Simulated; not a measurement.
The starting structures come from a database of crystals and need not be the phases stable at ambient conditions.

By LDA and PBEsol, the system below comes out a metal.

```
Ir
1.0
    2.75138     0.00000     0.00000
   -1.37569     2.38276     0.00000
    0.00000     0.00000     4.46229
Ir
2
Direct
  0.66667   0.33333   0.75000
  0.33333   0.66667   0.25000
```

Space group of this cell: P6_3/mmc, hcp (Mg type). The cell is taken as given; by PBEsol its mean pressure is -12.5 GPa.

The current runs along the normal of the first two printed vectors, the (001) plane. All runs by the program, plane waves and PAW, without spin-orbit coupling; the base is PBEsol.

```csv
run,mean pressure (GPa),"G/A, both spins (10¹⁵ S/m²)"
base,-12.5,2.28
all lengths scaled by 0.98,10.2,___
all lengths scaled by 1.02,-28.6,___
lda in place of pbesol,-17.9,2.29
"lengths across the current scaled by 0.98, ions clamped",1.9,___
"lengths across the current scaled by 1.02, ions clamped",-23.6,2.11
"lengths along the current scaled by 0.97, ions clamped",-1.4,2.15
"lengths along the current scaled by 1.03, ions clamped",-21.0,2.28
```

Question: What belongs in the gaps?

Answer: 
- all lengths scaled by 0.98, G/A, both spins (10¹⁵ S/m²): 2.37
- all lengths scaled by 1.02, G/A, both spins (10¹⁵ S/m²): 2.20
- lengths across the current scaled by 0.98, ions clamped, G/A, both spins (10¹⁵ S/m²): 2.37
